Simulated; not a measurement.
A periodic model of amorphous Si$_{24}$O$_{51}$La$_{2}$:

```
La2O51Si24
1.0
   10.48894    -0.20347     0.36189
   -0.20347    10.70540    -0.26285
    0.36189    -0.26285    10.41217
Si O La
24 51 2
Cartesian
  6.94528   3.71795   7.47031
  1.71471   9.07519   5.90847
 10.09322   3.28186   1.63856
  4.69370   3.15649   8.00033
  9.29143   5.45090   7.93966
  1.60989   6.08220   6.95692
  8.75096   8.77348   2.41969
  4.06069   8.60226   4.10978
  2.48383   7.74128   9.18063
  8.98711   0.04759   9.13095
  0.34070   2.75260   4.21213
  3.69394   0.33737   0.25209
  3.37591   8.23958   1.42995
  6.34371  10.49138   3.37199
  9.68092   8.09303   9.66198
  5.27306   9.14043   8.42297
  3.05201   3.75931   5.50238
  8.57212   4.68284   5.31070
  4.61366   3.03371   0.57114
  1.24673  10.43898   8.61954
  7.33498  10.35015   6.27993
  7.35139   1.75988   1.24596
  8.60678   5.81203   2.51180
  9.88191  10.21575   4.70819
  8.52119   2.66767   1.85771
  0.40858   2.83125   2.61139
  1.69266  10.19717   7.10535
  9.13323   7.29844   2.96278
  6.07964   9.54504   7.01262
  8.16847   4.31551   8.43108
  3.24936   9.02796   5.45497
  0.91081   8.68666   9.07787
  9.89768   3.80181   5.12878
  1.79590   2.90612   4.92460
  7.90844   5.25158   3.94201
  9.28794   6.59684   9.13633
  7.22933   9.22167   2.78051
  3.59028   9.79025   0.99044
  0.74414   9.62845   4.75641
  6.11214   2.31848   7.69072
  2.56773   0.14010   9.94316
  6.98383   0.33924   5.14581
  5.58937   4.63274   7.92348
  5.21416  -0.14521   9.50506
  3.64273   8.57218   8.40347
  3.50969   3.02982   6.93295
  8.67316   9.58075   5.65118
  9.70569   9.89135   3.10569
  3.88799   1.68321   1.14520
  0.31516   5.16282   7.36080
  6.07247   7.94783   9.13404
  9.84810   4.90005   2.09931
  4.55330   4.49065   1.23998
  2.88458   8.22838   2.98268
  9.02146   8.66063   0.79061
 10.58796   0.38694   9.29315
  4.23498   2.91406   9.50523
  8.77582   5.89008   6.43618
  4.83274   9.93938   3.55054
  6.64557   0.95958   2.50413
  4.27654   3.92167   4.50145
  2.53410   5.28255   5.92557
  4.66282   7.27156   1.34769
  7.31234   5.90528   1.54246
 10.20089   1.12795   5.12854
  2.30282   6.33667   8.42416
  5.02254   7.36166   4.40109
  1.20183   7.57798   6.39838
  7.37316   3.75070   5.92269
  6.22428   2.67946   0.48108
  2.22383   7.72239   0.34788
  8.85779   9.10206   8.72106
  0.61137   3.03834  10.29986
  8.24381   0.55825   7.76330
  8.24316   0.44907  10.50203
  6.23698   5.96538  10.16993
  5.33319   5.47708   3.27911
```

Methods: PBE, scalar-relativistic without spin-orbit coupling; r2SCAN, scalar-relativistic without spin-orbit coupling; HSE06, scalar-relativistic without spin-orbit coupling. Neutral PBE cell, which sets geometry, pressure and energy: sampling: a 2×2×2 Γ-centred mesh; Fermi-Dirac width 0.02 eV; no spin polarisation. Exact exchange is cut at the faces of this 10 Å cell, which leaves hybrid gaps a finite-size error.

The cell was made by melting and quenching with the CHGNet potential and then relaxed with DFT. O atoms were pushed apart under 1.9 Å during the dynamics, to hinder bonds among them. The hot cell started wider than the set density and was brought back towards it in steps. It is the lowest in DFT energy of 2 quenches. It is a model cell: composition and starting density were chosen by hand, and all elements were melted together. No dispersion term was used. The quench was far faster than any real one, so the model tends to hold more defects than a real film. One small periodic cell is one sample of the glass; other quenches scatter about these values. Volume and shape were free in the relaxation.

Give the pressure, the energy against reference phases and the spacing of the highest filled and lowest empty levels.


```yaml
Pressure on a 2×2×2 Γ-centred mesh: 0.04 GPa
Largest force and stress component on that mesh (the relaxation ran on the zone centre alone): 0.04 eV/Å and 0.1 GPa
Energy relative to alpha cristobalite + hexagonal La2O3 (lowest mix at this level among the phases computed, not always the ambient ones): 0.136 eV/atom
Level gap on a 2×2×2 Γ-centred mesh (PBE): 2.19 eV
Level gap at the zone centre (PBE): 2.18 eV
Level gap at the zone centre (r2SCAN): 2.72 eV
Level gap at the zone centre (HSE06): 3.80 eV
Distance between the nearest levels spread over more than a fifth of the atoms or a third of the atoms of their main element (six at least) (PBE, zone centre): 4.97 eV
```

At PBE and the zone centre, how localised are the states just below and above the Fermi level (participation number: the atoms over which a state spreads)?

The highest filled state is spread over 1.4 atoms' worth, largest on O73, with weights by element (charge in smoothed Voronoi cells) O 0.92, Si 0.08, La 0.00. The lowest empty state is spread over 33.0 atoms' worth, largest on La76, with weights by element (charge in smoothed Voronoi cells) O 0.61, Si 0.27, La 0.12.

At PBE the levels at the filled edge of the gap are localised (band-tail or defect states), and the nearest spread-out levels lie 5.0 eV apart at the zone centre.

Neighbours within Si-Si 2.60 Å, Si-O 2.00 Å, Si-La 3.20 Å, O-O 1.58 Å, O-La 3.00 Å, La-La 3.96 Å count as bonded. Two cations that share two anions don't count as bonded, nor two that share one unless they lie closer than Si-Si 2.38 Å, Si-La 3.11 Å, La-La 3.85 Å.

Added carriers, by PBE, scalar-relativistic without spin-orbit coupling on the zone centre alone. Charged cells keep the cell fixed and stand in a uniform background, with no image correction, at a width of 0.01 eV; where the count is odd the moment is locked at 1 μB, unless the neutral cell bore moments. Each starts from the undistorted neutral geometry alone. PBE's self-interaction favours spread-out carriers, so it can miss traps that a hybrid finds.

What happens at PBE when the cell takes an extra electron and the atoms relax?

Relaxation lowers the charged cell by 1.22 eV. The largest moves are O36 0.81 Å, O71 0.62 Å, O55 0.58 Å, O32 0.57 Å. One filled level near the gap spreads over 1.4 atoms' worth, most on O73 (weight 0.83), but that oxygen's state was already filled in the neutral cell, so it doesn't show where the added electron sits. Bonds broken: Si15-O32. Bonds formed: O36-La76. Made neutral again at that geometry, the cell lies +1.94 eV from the neutral start (a closed shell was imposed there, with levels 0.08 eV apart, so this is an upper bound).

What happens at PBE when the cell takes a hole and the atoms relax?

Relaxation lowers the charged cell by 0.58 eV. The largest moves are O25 0.21 Å, Si3 0.17 Å, O73 0.12 Å, O75 0.11 Å. The level that was emptied spreads over 1.5 atoms' worth, most on O73 (weight 0.81): a localised (trapped) carrier, which neighbours of that atom can share. No bond crosses its cut-off with a change of over 0.15 Å (metal-metal contacts aside). Made neutral again at that geometry, the cell lies +0.83 eV from the neutral start (a closed shell was imposed there, with levels 0.56 eV apart, so this is an upper bound).

A PBE run started with 1 μB on atoms that lack a bond or may hold spare charge lost its moments; other starts weren't tried.
